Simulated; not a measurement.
**rutile RuO2 (0 0 1) on rutile TiO2 (0 0 1) (film strained to the substrate, faces as cut)**

A periodic stack without vacuum, rutile RuO2 (0 0 1) on rutile TiO2 (0 0 1) (film strained to the substrate, faces as cut): substrate slab Ti10O20, film Ru6O12, surface cells [[0, 1], [-1, 0]] and [[0, 1], [-1, 0]], film strained by +2.7 and +2.7 %, faces OTi/OTi and ORu/ORu as cut (like faces can put a slab off its formula).

The start was prepared with a machine-learned potential, and the result is one local minimum, with the in-plane cell held and forces under 0.04 eV/Å; the film can end far from its bulk form.

The numbers are results of PBE (plane waves to 420 eV, PAW), not measurements. No spin–orbit coupling; the runs are not spin-polarised; PBE gaps are too small against experiment. Its k-point mesh 6×6×1, Fermi–Dirac width 0.05 eV.

- interface area = 21.6 Å²
- period = 23.90 Å
- gaps between the outermost planes at the two interfaces = 1.49 and 1.49 Å
- Ru–Ti contacts across the interfaces within 1.22 times the sum of covalent radii = 12, mean 3.41 Å
- O–Ti contacts across the interfaces within 1.22 times the sum of covalent radii = 4, mean 2.04 Å
- O–Ru contacts across the interfaces within 1.22 times the sum of covalent radii = 4, mean 2.02 Å
- hole barrier (PBE) = 0.96 eV
- electron barrier (PBE) = 0.90 eV

```yaml
crystal:
  lattice:
    - [4.64382, -0.00258, 0.04048]
    - [0.00050, 4.64167, 0.14203]
    - [-0.20494, -0.72575, 23.88523]
  atoms:
    - { symbol: Ti, position: [0.13259, 0.10420, 0.08368] }
    - { symbol: Ti, position: [0.63248, 0.60444, 0.02683] }
    - { symbol: O, position: [0.43967, 0.79781, 0.08652] }
    - { symbol: O, position: [0.93276, 0.89895, 0.02514] }
    - { symbol: O, position: [0.33827, 0.30462, 0.02515] }
    - { symbol: O, position: [0.83127, 0.40613, 0.08650] }
    - { symbol: Ti, position: [0.13681, 0.10368, 0.20785] }
    - { symbol: Ti, position: [0.63654, 0.60318, 0.15082] }
    - { symbol: O, position: [0.44039, 0.79687, 0.21035] }
    - { symbol: O, position: [0.94069, 0.90732, 0.14832] }
    - { symbol: O, position: [0.33013, 0.29682, 0.14830] }
    - { symbol: O, position: [0.83036, 0.40680, 0.21030] }
    - { symbol: Ti, position: [0.13233, 0.10077, 0.33202] }
    - { symbol: Ti, position: [0.63462, 0.60222, 0.27490] }
    - { symbol: O, position: [0.43950, 0.79605, 0.33448] }
    - { symbol: O, position: [0.93978, 0.90623, 0.27249] }
    - { symbol: O, position: [0.33001, 0.29660, 0.27253] }
    - { symbol: O, position: [0.82960, 0.40578, 0.33446] }
    - { symbol: Ti, position: [0.12675, 0.09288, 0.45628] }
    - { symbol: Ti, position: [0.62642, 0.59405, 0.39899] }
    - { symbol: O, position: [0.43943, 0.79517, 0.45871] }
    - { symbol: O, position: [0.93953, 0.90592, 0.39652] }
    - { symbol: O, position: [0.32933, 0.29594, 0.39674] }
    - { symbol: O, position: [0.82859, 0.40574, 0.45872] }
    - { symbol: Ti, position: [0.13141, 0.09641, 0.58044] }
    - { symbol: Ti, position: [0.62638, 0.59101, 0.52309] }
    - { symbol: O, position: [0.43352, 0.80461, 0.58190] }
    - { symbol: O, position: [0.94014, 0.90605, 0.52043] }
    - { symbol: O, position: [0.33110, 0.29737, 0.52066] }
    - { symbol: O, position: [0.83857, 0.39913, 0.58192] }
    - { symbol: Ru, position: [0.13660, 0.10247, 0.70612] }
    - { symbol: Ru, position: [0.63455, 0.60048, 0.64544] }
    - { symbol: O, position: [0.43814, 0.79968, 0.70805] }
    - { symbol: O, position: [0.93116, 0.89698, 0.64432] }
    - { symbol: O, position: [0.34031, 0.30635, 0.64448] }
    - { symbol: O, position: [0.83377, 0.40393, 0.70806] }
    - { symbol: Ru, position: [0.13608, 0.10201, 0.83523] }
    - { symbol: Ru, position: [0.63607, 0.60184, 0.77175] }
    - { symbol: O, position: [0.44204, 0.79589, 0.83595] }
    - { symbol: O, position: [0.94208, 0.90791, 0.77108] }
    - { symbol: O, position: [0.33027, 0.29616, 0.77105] }
    - { symbol: O, position: [0.83009, 0.40780, 0.83596] }
    - { symbol: Ru, position: [0.13489, 0.10266, 0.96158] }
    - { symbol: Ru, position: [0.63624, 0.60154, 0.90093] }
    - { symbol: O, position: [0.43101, 0.80647, 0.96272] }
    - { symbol: O, position: [0.93816, 0.90424, 0.89895] }
    - { symbol: O, position: [0.33352, 0.29966, 0.89893] }
    - { symbol: O, position: [0.84008, 0.39727, 0.96261] }
```
